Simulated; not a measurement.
**A computed series for RbCl: point defects**

Consider a 16-atom supercell of RbCl in the rock salt structure (space group Fm-3m, No. 225; a = 6.698 Å) at its relaxed geometry.

One neutral defect a cell, atoms relaxed at fixed cell.

The values are results of PBE, no spin-orbit coupling, not measurements.

| change | pressure | largest displacement of a host atom from its site in the perfect cell |
|---|---|---|
| perfect supercell | 0.0 GPa | – |
| Rb vacancy, symmetric start | 0.2 GPa | 0.14 Å |
| Rb on a Cl site (antisite) | 1.7 GPa | 0.58 Å |
| H on a Rb site | 0.1 GPa | 1.16 Å |
| Cs on a Rb site | 0.3 GPa | 0.07 Å |

Other magnetic orders, which the real material may have, were not ruled out. The cell is small, so the values are those of an ordered compound at a high defect concentration; dilute-limit values will differ. A case with no gap was solved on a k-mesh chosen for an insulator, which is coarse for it. Defects with a symmetric start kept the site's symmetry and may sit on a saddle; the others started slightly shaken. Seeded moments were not kept for Rb on a Cl site (antisite), H on a Rb site and Cs on a Rb site.
